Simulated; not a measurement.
The reference is Ti in the hcp (Mg type) structure (space group P6_3/mmc, No. 194; a = 2.937 Å, c = 4.641 Å; relaxed with 0.1 eV smearing). Axes: x lies along a and z along c of the hexagonal cell.

All numbers come from DFT with r2SCAN, PAW potentials and a 500 eV plane-wave cutoff, no spin-orbit coupling, earlier PAW set.

For the base:

The pressure comes out as 0.0 GPa. The shortest interatomic distance is 2.874 Å and the band gap is zero.

Perturbation: biaxial strain −4.16 %, plane normal [001], relaxed out of plane (Cartesian); in-plane vectors clamped, the third vector and the atoms free.

Question: Predict the new pressure.

Answer: The pressure (mean of the normal stresses, compression positive) goes from zero to 6.6 GPa.

Question: How does this affect the ratio −ε⊥/ε∥?

Answer: The ratio −ε⊥/ε∥ comes out as 0.82.

Question: Predict the new shortest interatomic distance.

Answer: The shortest interatomic distance falls by 0.059 Å to 2.815 Å.

Question: Predict the new band gap.

Answer: The band gap is still zero.

Whether these cells are dynamically stable was not tested. All final runs are without spin polarisation.
